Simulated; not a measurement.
N on monolayer 1H MoS2, one in a 3x3 cell: adsorption energies (eV for each) against ½ N2(g) (plane waves, PAW). Structures relaxed with PBE; the other functionals are single points on them, with slab and gas at the same level. No dispersion, zero-point or thermal terms. Rows are starts at which the adsorbate stayed; left out, since it moved away, changed or didn't bind there, or the run didn't converge: hollow S-S-S; over Mo at depth 1.6 Å.

Host crystal: monolayer 1H MoS2, with a band gap (PBE, scalar-relativistic without spin-orbit coupling).

Slab: 28 atoms; k 2x2x1, smearing 0.01 eV, dipole-corrected; 1 atoms held, the rest relaxed; each run with such symmetry as its start has; spin-polarised, no spin-orbit, no U, no dispersion correction.

| site | PBE | RPBE | r2SCAN |
|---|---|---|---|
| top S | 3.77 | 3.88 | 3.75 |
| bridge S-S (span 3.2 Å) | 4.75 | 4.93 | 4.94 |

RPBE moves the energies by 0.15 eV on average against PBE and puts 'top S' lowest, as PBE does. r2SCAN leaves 'top S' practically where PBE has it (3.75 against 3.77 eV), while the bridge rises from 4.75 to 4.94 eV. It puts 'top S' lowest, as PBE does.

The program is a first-principles code.
